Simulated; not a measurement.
Effect of biaxial strain −4.36 %, plane normal [111], relaxed out of plane on MgAl2O4

Base system: MgAl2O4 in the spinel structure (space group Fd-3m, No. 227; a = 8.169 Å). Axes: x, y, z lie along the cube axes.

Modification: biaxial strain −4.36 %, plane normal [111], relaxed out of plane (Cartesian); in-plane vectors clamped, the third vector and the atoms free.

All numbers come from an electronic-structure code, PBE, PAW, cutoff 420 eV, spin-orbit coupling left out. Γ-centred 6×6×6 mesh, Fermi–Dirac width 0.05 eV.

The volume per atom drops by 0.636 Å³ to 9.10 Å³ and the shortest interatomic distance shrinks by 0.062 Å, from 1.938 Å to 1.876 Å. The energy grows by 52 meV/atom and the pressure (mean of the normal stresses, compression positive) rises by 13.94 GPa (0.01 GPa → 13.95 GPa). The band gap increases by 0.33 eV, from 5.12 eV to 5.45 eV and the gap character amounts to direct at Γ. The electron mass becomes 0.36 mₑ out of plane, 0.41 mₑ in plane (at Γ) (base: 0.37 mₑ (at Γ)) and the valence-band top at Γ (three highest levels, from the VBM) is 0.00, 0.00, -0.44 eV. The out-of-plane strain amounts to +2.18 % and the ratio −ε⊥/ε∥ amounts to 0.50. The mean in-plane stress (compression positive) amounts to +20.9 GPa.

Effective masses come from finite differences of ±0.01 Å⁻¹. No phonon test of stability was made. Labels are those of the standard path for the cell's own space group.
